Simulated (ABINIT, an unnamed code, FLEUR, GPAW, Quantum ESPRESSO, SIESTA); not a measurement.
# CoAl (P1, 2 atoms in the cell) computed with different codes at matched settings

Self-consistent single point.

```yaml
crystal:
  lattice:
    - [2.86000, 0.00000, 0.00000]
    - [0.00000, 2.86000, 0.00000]
    - [0.00000, 0.00000, 2.86000]
  atoms:
    - { symbol: Al, position: [0.49913, 0.50152, 0.49022] }
    - { symbol: Co, position: [0.00087, 0.99848, 0.00978] }
```

Shared settings, as the unnamed code writes them: kpoints.mp_grid.grid = 6 6 6; scf.occupations.method = gaussian; scf.occupations.width = 0.136 eV. Potentials and cutoffs stand in the table.

```csv
code,model,pressure (GPa),largest force (eV/Å),cutoff
GPAW,"PBE, GPAW PAW datasets PBE (gpaw-data 1.0.1)",-0.02,0.415,800 eV
Quantum ESPRESSO,"PBE, PSlibrary PAW (PBE) pseudopotentials",-1.44,0.412,50 Ry
FLEUR,"PBE, all-electron FLAPW (FLEUR), scalar-relativistic valence",–,0.416,Kmax 4 1/bohr
SIESTA,"GGA PBE, numerical atomic orbitals DZP, PseudoDojo PBE standard norm-conserving potentials (rewritten from UPF to PSML)",-2.32,0.423,grid 300 Ry
ABINIT,"PBE, norm-conserving pseudopotentials (PseudoDojo nc-sr-05 PBE standard)",-1.12,0.407,48 Ha
unnamed code,"PBE, default PAW files",-1.06,0.402,default
```

A dash marks a value that a program does not give, or that is left out as unsure.

On the unnamed code's run: spin polarisation is off.

The spread over the programs that give each value: pressure within 2.30 GPa; largest force within 0.021 eV/Å.

SIESTA uses small atom-centred bases, whose incompleteness enters pressures, forces and empty levels differently from a plane-wave cutoff. FLEUR treats all electrons, but the usual bases taken here (sphere radii, linearisation, local orbitals, empty states) were not tested for convergence, so the values are no reference for the others. The unnamed code's pressure is given at a fixed set of plane waves, as the other plane-wave codes print theirs; with its correction for the finite basis it is -0.95 GPa. In the pressure, GPAW (by 1.07) and SIESTA (by 1.22) lie more than 1 GPa from the median of the plane-wave programs.

On the base mesh (8 8 8) the same programs gave: the unnamed code pressure -1.28 GPa; Quantum ESPRESSO pressure -1.68 GPa; ABINIT pressure -1.29 GPa; GPAW pressure -0.24 GPa; SIESTA pressure -2.65 GPa.

The starting cell has typed, rounded lattice constants, without a prior relaxation at this level. Its atoms were displaced at random from the sites of space group no. 221.

Left out of this page: CP2K (on another mesh); Elk (not drawn, or without a comparable value).

Keys are those of the unnamed code.
